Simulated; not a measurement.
The (115) surface of germanium, 2 pairs of surface atoms bonded, H on a paired Ge at depth 0.0 Å, Cl on the other 5 dangling bonds (bottom of the slab: built like the top, H on every dangling bond, free)

Computed with PBE (plane waves to 420 eV, PAW).

Model: 52-atom slab, 14.4 Å thick at the start with caps and adatoms, 4x3x1 mesh, Fermi-Dirac 0.025 eV, dipole correction, 8 atoms held, the rest relaxed; no symmetry held; no spin, no spin-orbit, no U. In PBE it lies 0.02 eV a 1x1 cell over the lowest computed structure of the same composition (2 pairs of surface atoms bonded, H on a one-bond Ge at depth 0.8 Å, Cl on the other 5 dangling bonds).

```json
{
 "gap_of_the_slab_on_its_k_mesh": "0.87 eV",
 "highest_filled_level_below_the_top_vacuum_level": "6.15 eV",
 "energy_released_by_relaxation": "1.56 eV",
 "cost": "roughly 100 core-minutes"
}
```
